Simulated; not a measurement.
Functionals compared on H on the 1x1 (101) surface of tetragonal ZrO2 (a metastable polymorph) (cut with top plane O), one in a 2x1 cell, started at the site 'top Zr', in the program (plane waves, PAW). The structure was relaxed with PBE; the other rows are single points on it, each with its references at the same level. Cutoff 420 eV (500 eV for r2SCAN). The points keep PBE's geometry, so each other functional's own relaxation is left out. HSE06 used the coarser mesh 2x3x1.

Slab: 37 atoms, 7.6 Å thick at the start under the adsorbate (thin: gaps and levels are the slab's own); k 3x3x1, smearing 0.01 eV, dipole-corrected; 16 atoms held, the rest relaxed; symmetry of the start imposed; spin-polarised, ending with about 1.0 μB a cell; orders that need a larger cell were not tried, no spin-orbit, no U, no dispersion correction. These notes are the PBE run's. r2SCAN: The program's check for a lower electronic state was not made. HSE06: The program's check for a lower electronic state was not made. The H ended 1.84 Å from the nearest O and 2.16 Å from the nearest Zr, so no O–H bond formed: this is a weakly held H atom, not the surface's most stable site for H, and a hydroxyl may lie much lower. Adsorption energies are against ½ H2(g). A negative adsorption energy means that the adsorbate is more stable on the surface than in its reference.

```
functional  adsorption energy (eV)  magnetic moment of the cell (μB)
----------  ----------------------  --------------------------------
PBE                           2.19                              1.00
RPBE                          2.31                              1.00
r2SCAN                           …                              1.00
HSE06                         2.26                              1.00
```

**Question.** Fill in the missing entries.

**Answer.** 
- r2SCAN, adsorption energy (eV): 2.15

The program is a quantum-chemistry and plane-wave code.
